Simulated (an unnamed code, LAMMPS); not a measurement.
## Σ113 (15 1 0) [001] symmetric tilt, annealed from start 2, in Si (diamond structure)

Cell 41.12 × 16.41 × 26.02 Å, Si852, 852 atoms. Prepared with modified Tersoff potential of Kumagai et al. (Si.tersoff.mod) (LAMMPS): 40 ps at 1250 K, cooling over 40 ps and minimisation with the cell free along the normal, at the potential's lattice parameter; then scaled to the PBE one. 

Computed with PBE, support functions at accuracy medium on the grid of 420 eV (PAW; the unnamed code).

Basis: localised support functions (accuracy medium) on a full density matrix. k-points: zone centre alone; occupations: Fermi-Dirac, 0.020 eV; spin polarisation not allowed. No spin-orbit coupling.

Geometry partly relaxed: the largest remaining force component is 0.190 eV/Å.

```yaml
energy over the perfect crystal(s), per atom: 91 meV/atom
boundary energy (mean of two; the reference samples k-space alike but not identically): 0.92 J/m²
electronic_character_of_the_cell: no gap resolved at this smearing
coordination (neighbours within 2.808 Å): 0.7 % 3-fold, 97.9 % 4-fold, 1.4 % 5-fold
Si-Si bonds, mean ± spread: 2.382 ± 0.050 Å
bond angles, mean ± spread: 109.2° ± 7.5°
pressure: -0.58 GPa
cost_of_the_final_run: very roughly 50 core-minutes, 14 SCF iterations, 17 GiB
```
